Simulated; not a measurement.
```
CELL_PARAMETERS angstrom
      4.07074     0.00000     0.00000
      0.00000     4.07074     0.00000
      0.00000     0.00000    40.72099
ATOMIC_POSITIONS crystal
  La 0.00000 0.00000 0.00485
  O  0.50000 0.50000 0.99425
  Sc 0.50000 0.50000 0.05060
  O  0.50000 0.00000 0.04044
  O  0.00000 0.50000 0.04044
  La 0.00000 0.00000 0.11226
  O  0.50000 0.50000 0.09942
  Sc 0.50000 0.50000 0.15630
  O  0.50000 0.00000 0.14668
  O  0.00000 0.50000 0.14668
  K  0.00000 0.00000 0.20697
  O  0.50000 0.50000 0.20732
  Ta 0.50000 0.50000 0.25487
  O  0.50000 0.00000 0.25622
  O  0.00000 0.50000 0.25622
  K  0.00000 0.00000 0.30508
  O  0.50000 0.50000 0.30598
  Ta 0.50000 0.50000 0.35378
  O  0.50000 0.00000 0.35512
  O  0.00000 0.50000 0.35512
  K  0.00000 0.00000 0.40363
  O  0.50000 0.50000 0.40466
  Ta 0.50000 0.50000 0.45248
  O  0.50000 0.00000 0.45382
  O  0.00000 0.50000 0.45382
  K  0.00000 0.00000 0.50231
  O  0.50000 0.50000 0.50334
  Ta 0.50000 0.50000 0.55116
  O  0.50000 0.00000 0.55250
  O  0.00000 0.50000 0.55250
  K  0.00000 0.00000 0.60100
  O  0.50000 0.50000 0.60201
  Ta 0.50000 0.50000 0.64983
  O  0.50000 0.00000 0.65117
  O  0.00000 0.50000 0.65117
  K  0.00000 0.00000 0.69967
  O  0.50000 0.50000 0.70069
  Ta 0.50000 0.50000 0.74851
  O  0.50000 0.00000 0.74985
  O  0.00000 0.50000 0.74985
  K  0.00000 0.00000 0.79828
  O  0.50000 0.50000 0.79936
  Ta 0.50000 0.50000 0.84726
  O  0.50000 0.00000 0.84857
  O  0.00000 0.50000 0.84857
  K  0.00000 0.00000 0.89654
  O  0.50000 0.50000 0.89801
  Ta 0.50000 0.50000 0.94671
  O  0.50000 0.00000 0.94884
  O  0.00000 0.50000 0.94884
```

Level of theory: PBE (plane waves to 420 eV, PAW). No spin–orbit coupling; the runs are not spin-polarised. Its k-point mesh 9×9×1, Fermi–Dirac width 0.05 eV.

### Question
This cell holds two materials in layers. Name them, and give the strain, in plane and along the normal, that the thicker layer's material takes in bulk when held on this in-plane lattice.

### Answer
A (001) superlattice of 2 unit cells of LaScO3 and 8 of KTaO3 (both in the cubic perovskite type), in-plane lattice that of LaScO3; the cell holds La2O30Sc2K8Ta8 (LaScO3 held in this type, which need not be the stable form; untilted, as the cell's symmetry holds it, where a distortion can lie lower; ending in P4mm with a mean c/a of 1.00, so no longer cubic).
The strain of bulk KTaO3 held on this lattice, in plane and along the normal is +1.15 %, then -0.41 %.
